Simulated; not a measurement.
Input of the mobility step, PBEsol, finite-displacement electron-phonon coupling, linearised Boltzmann equation run with an electronic-structure code, Si (Fd-3m). Condition of this run: supercell 3x3x3, k mesh 9x9x9.

Input:
```
crystal:
  lattice:
    - [0.0, 2.7168509391, 2.7168509391]
    - [2.7168509391, 0.0, 2.7168509391]
    - [2.7168509391, 2.7168509391, 0.0]
  atoms:
    - { symbol: Si, position: [0.0, 0.0, 0.0] }
    - { symbol: Si, position: [0.25, 0.25, 0.25] }
kpoints:
  mp_grid: { grid: [9, 9, 9] }
hamiltonian:
  xc: pbesol
  pseudopotentials: { kind: paw }
scf:
  occupations: { method: fixed }
phonons:
  supercell: [3, 3, 3]
  carrier_mobility: { temperatures: [150, 200, 250, 300, 350, 400, 500, 600] }
```

An excerpt of its output:

```
--- Carrier mobility (electrons): potentials and phonons of a 3×3×3 supercell ---
  scattering by the run's harmonic phonons alone; scattering by impurities, by other carriers and their screening is left out, and so is spin–orbit coupling
  band edge at 6.6283 eV
  valley at (0.0000 0.4200 0.4200), 6 points alike, 0.00 meV above the edge
  a displaced site's charge and quadrupole, each over the dielectric constant: up to 0.000 e and 0.476 e·Å; the charges' sum missed by 0.114 e
  the run chose the mesh 100×100×100 (1.5 steps from a valley's bottom to the thermal energy of 150 K, as the couplings on a denser one leave too little of the memory); type phonons.carrier_mobility.mesh for another
  mobility, cm²/(V·s), of a tensor a third of its trace; what the velocities' spread within the cells of the mesh adds; mean energy transported, in kT; Lorenz number, in (k/e)²:
           mesh  steps/k_T     T (K)         cm⁻³     solution         MRTA        SERTA  in cells    energy    Lorenz
    100×100×100       1.47    150.00          few     6.8082e3     6.7813e3     6.5268e3    7.78 %     1.804     1.364
    100×100×100       1.70    200.00          few     3.6460e3     3.6352e3     3.5135e3    5.95 %     1.730     1.246
    100×100×100       1.90    250.00          few     2.2007e3     2.1957e3     2.1305e3    4.89 %     1.680     1.230
    100×100×100       2.08    300.00          few     1.4508e3     1.4482e3     1.4097e3    4.19 %     1.647     1.252
    100×100×100       2.25    350.00          few     1.0202e3     1.0187e3     9.9411e2    3.71 %     1.626     1.286
    100×100×100       2.41    400.00          few     7.5249e2     7.5158e2     7.3497e2    3.34 %     1.612     1.324
    100×100×100       2.69    500.00          few     4.5338e2     4.5296e2     4.4440e2    2.81 %     1.600     1.406
    100×100×100       2.95    600.00          few     3.0039e2     3.0016e2     2.9523e2    2.45 %     1.600     1.488
       50×50×50       0.74    150.00          few     7.2200e3     7.1915e3     7.1124e3   30.57 %     1.737     1.367
       50×50×50       0.85    200.00          few     3.7554e3     3.7441e3     3.6996e3   23.70 %     1.697     1.252
       50×50×50       0.95    250.00          few     2.2395e3     2.2343e3     2.2081e3   19.63 %     1.660     1.236
       50×50×50       1.04    300.00          few     1.4681e3     1.4654e3     1.4488e3   16.91 %     1.635     1.258
       50×50×50       1.13    350.00          few     1.0294e3     1.0279e3     1.0168e3   14.96 %     1.618     1.292
       50×50×50       1.20    400.00          few     7.5816e2     7.5721e2     7.4938e2   13.47 %     1.607     1.330
       50×50×50       1.35    500.00          few     4.5615e2     4.5572e2     4.5145e2   11.36 %     1.598     1.409
       50×50×50       1.47    600.00          few     3.0209e2     3.0186e2     2.9932e2    9.93 %     1.600     1.489
  SERTA leaves out what is scattered into a state
  not converged in the mesh: from the mesh of half the divisions the mobility moves by up to 6.05 %; 7.8 % of it stand in the velocities' spread within the cells; MRTA moves by up to 6.05 %
  the changes of the potential over all sites missed a rigid shift's by 0.01 % (the site terms' by 0.38 %)
  the long waves of the potentials, up to 0.668 1/Å, are read off 3 elongated supercells
  the phonons are corrected at the wavevectors of the elongated supercells: the repeat alone misses a frequency there by up to 13.08 %, and what leaves one of them out by up to 7.40 %
```

Scattering by harmonic phonons alone: no impurities, screening or carrier-carrier scattering, bands fixed at 0 K. From a coarser fine mesh the values given move by up to 6 %. The mesh was bound by memory.
